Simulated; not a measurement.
A (9,9) silicon nanotube, off equilibrium:

```
CELL_PARAMETERS angstrom
     31.00000     0.00000     0.00000
      0.00000    31.00000     0.00000
      0.00000     0.00000     3.87000
ATOMIC_POSITIONS crystal
  Si 0.80058 0.53513 0.50000
  Si 0.80828 0.57306 0.00000
  Si 0.77044 0.63582 0.00000
  Si 0.76470 0.67409 0.50000
  Si 0.70767 0.72012 0.50000
  Si 0.68919 0.75413 0.00000
  Si 0.61986 0.77788 0.00000
  Si 0.59086 0.80351 0.50000
  Si 0.51760 0.80211 0.50000
  Si 0.48158 0.81628 0.00000
  Si 0.41321 0.78991 0.00000
  Si 0.37451 0.79091 0.50000
  Si 0.31928 0.74274 0.50000
  Si 0.28259 0.73045 0.00000
  Si 0.24716 0.66630 0.00000
  Si 0.21688 0.64219 0.50000
  Si 0.20553 0.56979 0.50000
  Si 0.18532 0.53678 0.00000
  Si 0.19942 0.46487 0.00000
  Si 0.19172 0.42694 0.50000
  Si 0.22956 0.36418 0.50000
  Si 0.23530 0.32591 0.00000
  Si 0.29233 0.27988 0.00000
  Si 0.31081 0.24587 0.50000
  Si 0.38014 0.22212 0.50000
  Si 0.40914 0.19649 0.00000
  Si 0.48240 0.19789 0.00000
  Si 0.51842 0.18372 0.50000
  Si 0.58679 0.21009 0.50000
  Si 0.62549 0.20909 0.00000
  Si 0.68072 0.25726 0.00000
  Si 0.71741 0.26955 0.50000
  Si 0.75284 0.33370 0.50000
  Si 0.78312 0.35781 0.00000
  Si 0.79447 0.43021 0.00000
  Si 0.81468 0.46322 0.50000
```

Calculation: PBE (plane waves to 420 eV, PAW). Mesh 1×1×18. No spin polarisation. Periodic along z alone, with about 11 Å of vacuum beside it. A hypothetical model, rolled from the flat sheet. Fermi–Dirac width 0.05 eV.

Question: What forces act on the atoms (eV/Å, in the order given)?

Answer: 
| atom | Fx | Fy | Fz |
|---|---|---|---|
| Si1 | -0.070 | -0.002 | 0.000 |
| Si2 | 0.085 | 0.014 | 0.000 |
| Si3 | -0.065 | -0.025 | 0.000 |
| Si4 | 0.075 | 0.042 | 0.000 |
| Si5 | -0.052 | -0.046 | 0.000 |
| Si6 | 0.056 | 0.065 | 0.000 |
| Si7 | -0.033 | -0.061 | 0.000 |
| Si8 | 0.030 | 0.080 | 0.000 |
| Si9 | -0.010 | -0.069 | 0.000 |
| Si10 | 0.001 | 0.086 | 0.000 |
| Si11 | 0.014 | -0.068 | 0.000 |
| Si12 | -0.028 | 0.081 | 0.000 |
| Si13 | 0.036 | -0.059 | 0.000 |
| Si14 | -0.054 | 0.066 | 0.000 |
| Si15 | 0.054 | -0.043 | 0.000 |
| Si16 | -0.074 | 0.044 | 0.000 |
| Si17 | 0.066 | -0.022 | 0.000 |
| Si18 | -0.084 | 0.016 | 0.000 |
| Si19 | 0.070 | 0.002 | 0.000 |
| Si20 | -0.085 | -0.014 | 0.000 |
| Si21 | 0.065 | 0.025 | 0.000 |
| Si22 | -0.075 | -0.042 | 0.000 |
| Si23 | 0.052 | 0.046 | 0.000 |
| Si24 | -0.056 | -0.065 | 0.000 |
| Si25 | 0.033 | 0.061 | 0.000 |
| Si26 | -0.030 | -0.080 | 0.000 |
| Si27 | 0.010 | 0.069 | 0.000 |
| Si28 | -0.001 | -0.086 | 0.000 |
| Si29 | -0.014 | 0.068 | 0.000 |
| Si30 | 0.028 | -0.081 | 0.000 |
| Si31 | -0.036 | 0.059 | 0.000 |
| Si32 | 0.054 | -0.066 | 0.000 |
| Si33 | -0.054 | 0.043 | 0.000 |
| Si34 | 0.074 | -0.044 | 0.000 |
| Si35 | -0.066 | 0.022 | 0.000 |
| Si36 | 0.084 | -0.016 | 0.000 |
